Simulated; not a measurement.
Consider HfO2 in the fluorite structure (space group Fm-3m, No. 225).

```xyz
3
Lattice="0.0000 2.5219 2.5219 2.5219 0.0000 2.5219 2.5219 2.5219 0.0000" Properties=species:S:1:pos:R:3 pbc="T T T"
Hf     0.0000     0.0000     0.0000
O      1.2610     1.2610     1.2610
O      3.7829     3.7829     3.7829
```

Levels (PAW): PBEsol (420 eV, without spin-orbit coupling); r2SCAN (500 eV, no spin-orbit coupling); HSE06 (420 eV, no spin-orbit coupling).

One geometry, relaxed with PBEsol, under each level:

```csv
level,band gap,lowest conduction level above the VBM at special points,electron mass,hole mass,pressure
PBEsol,3.69 eV,X 3.69 eV; Γ 3.81 eV; K 4.25 eV; U 4.25 eV,"1.1 mₑ along k, 0.70 mₑ across (at X)",–,0.00 GPa
r2SCAN,4.33 eV,X 4.33 eV; Γ 4.44 eV; K 4.84 eV; U 4.84 eV,"1.2 mₑ along k, 0.75 mₑ across (at X)","0.28 mₑ along k, 2.9 mₑ across (at X)",2.40 GPa
HSE06,5.43 eV,X 5.43 eV; Γ 5.59 eV; K 6.01 eV,–,–,–
```

Single points use the geometry relaxed with PBEsol. Their cutoffs differ, which shifts pressures a little. HSE06 gaps are upper bounds (no full band path). With Hf present, leaving out spin-orbit coupling can change the band edges. Masses are band curvatures over ±0.01 Å⁻¹ around the edge. Along k means along the line from Γ to the band edge. No phonon test of stability was made. This is not the structure that HfO2 has at room temperature and ambient pressure.
